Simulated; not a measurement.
The decay constant κ of evanescent states in the gap governs leakage through a thin film.

Consider the following.

```yaml
crystal:
  lattice:
    - [4.09015, 0.00000, 0.00000]
    - [-2.04507, 3.54217, 0.00000]
    - [2.04507, 1.18072, 3.33959]
  atoms:
    - { symbol: Ag, position: [0.00000, 0.00000, 0.00000] }
    - { symbol: Br, position: [0.00000, 0.50000, 0.50000] }
```

The cell is taken as given.

Transport runs along the normal of the first two printed cell vectors, the (111) plane of the conventional cell.

The gap is the functional's own, uncorrected, and κ follows it; spin-orbit coupling is left out. Mid-gap means the computed energy nearest the middle.

Task: Predict the band gap and the smallest decay constant κ at mid-gap from r2SCAN.

Result: Gap 1.29 eV on a 10×10×10 mesh; κ = 0.170 1/Å, at the zone centre.
